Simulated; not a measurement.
GaP (F-43m), PBEsol with spin-orbit coupling, rigid bands. Band gap 1.43 eV, N_c = 3.95e19 cm⁻³ and N_v = 2.21e19 cm⁻³ at 300 K, conductivity masses of 0.345 mₑ (electrons) and 0.478 mₑ (holes). Take k_BT = 0.02585 eV.

Find the intrinsic carrier density and the intrinsic Fermi level.

n_i = √(N_c N_v) exp(−E_g/2k_BT) = 2.95e19 × exp(−27.66) = 2.9e7 cm⁻³. The level lies (k_BT/2) ln(N_v/N_c) = -8 meV from mid-gap (positive towards the conduction band). Each 0.1 eV added to the gap lowers n_i by a factor of 6.9.

What thermal injection velocity √(2k_BT/πm) limits a ballistic channel?

9.16e6 cm/s for electrons and 7.78e6 cm/s for holes, a ratio of √(m_h/m_e) = 1.18, for dilute carriers.

A film of it is 5 nm thick. Estimate the confinement energies in an infinite well.

ħ²π²/(2m t²) = 0.376 eV·nm²/(m/mₑ × t²) gives 43.6 meV for electrons and 31.5 meV for holes, so the gap would widen to about 1.51 eV. Finite barriers and nonparabolic bands lower this, and with several valleys or bands the heaviest mass along the normal sets the lowest level, not this average.

Rigid bands with the computed gap, which PBEsol puts well below the measured one, so real GaP has an n_i lower by orders of magnitude; masses take one relaxation time for all states.
